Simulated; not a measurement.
Short convergence ladders for Sr (P-62m, 3 atoms in the cell)

```xyz
3
Lattice="7.0306 0.0000 0.0000 -3.5153 6.0887 0.0000 0.0000 0.0000 3.7975" Properties=species:S:1:pos:R:3 pbc="T T T"
Sr    -2.3404     4.0537     0.0000
Sr     4.6808     0.0000     0.0000
Sr     1.1749     2.0350     0.0000
```

Base method: LDA (PW92), default PAW files made with PBE (plane waves).

Base settings: basis.ecutwfc = 30.9 Ry; kpoints.mp_grid.grid = 6 6 9; hamiltonian.xc = lda; hamiltonian.pseudopotentials = {kind: paw} (the program's default PAW files); scf.occupations.method = gaussian; scf.occupations.width = 0.0073 Ry.

Core times come from one kind of shared machine, to one figure; runs under 30 s give none.

**Zone-centre phonons against the cutoff**

In this ladder: phonons.method = dfpt.

The mesh stays at the base's, so the ladder's end is converged at best in this setting alone.

Frequencies are those of the unrelaxed cell, without the LO-TO term of polar crystals. Negative values stand for imaginary frequencies: at these settings this P-62m cell is dynamically unstable, not a minimum.

Only quantities that move along the ladder and can be compared are tabulated.

| basis.ecutwfc | lowest optical frequency (cm⁻¹) | core time / last (rough) |
|---|---|---|
| 15.4 Ry | -51.0 | 0.2 |
| 18.4 Ry | -53.7 | 0.3 |
| 21.7 Ry | -52.1 | 0.4 |
| 26.1 Ry | -52.3 | 0.5 |
| 30.9 Ry | -52.3 | 0.6 |
| 37.1 Ry | -52.3 | 0.7 |
| 46.3 Ry | -52.3 | 1 |

Coarsest basis.ecutwfc that holds the lowest optical frequency within 1 cm⁻¹ of the last step, with all finer ones: 21.7 Ry, at about 0.4 of the last step's time; the step before is off by more than 1 cm⁻¹.

**The force threshold of a relaxation**

On Sr (Amm2, 3 atoms in the cell): one atom moved by 0.15 angstrom.

In this ladder: relax = atoms. The cell is held fixed. Small forces alone don't show that the end point is a minimum, since they vanish at saddles too.

The mesh stays at the base's, so the ladder's end is converged at best in this setting alone.

Only quantities that move along the ladder and can be compared are tabulated.

```tsv
relax.f_tol	free energy less the last step's (meV/atom)	largest force left (eV/Å)	relaxation steps	core time / last (rough)
0.2 eV/Å	4.50	0.1927	2	0.4
0.1 eV/Å	0.00	0.0048	3	0.7
0.05 eV/Å	0.00	0.0048	3	0.7
0.03 eV/Å	0.00	0.0048	3	0.7
0.02 eV/Å	0.00	0.0047	4	0.8
0.01 eV/Å	0.00	0.0047	4	0.8
0.005 eV/Å	0.00	0.0047	4	0.7
0.002 eV/Å	0.00	0.0002	5	1.0
0.001 eV/Å	0.00	0.0002	5	1
```

Coarsest relax.f_tol that holds the largest force left within 0.02 eV/Å of the last step, with all finer ones: 0.1 eV/Å; the step before is off by 0.19 eV/Å.

Coarsest relax.f_tol that holds the free energy within 1 meV/atom of the last step, with all finer ones: 0.1 eV/Å; the step before is off by 4.5 meV/atom.

On the base run: the starting cell comes from a database of computed structures (which also holds hypothetical and non-ambient phases and stackings), without a prior relaxation at this level. Its lattice was rescaled by up to half a per cent.

Keys are those of the program.
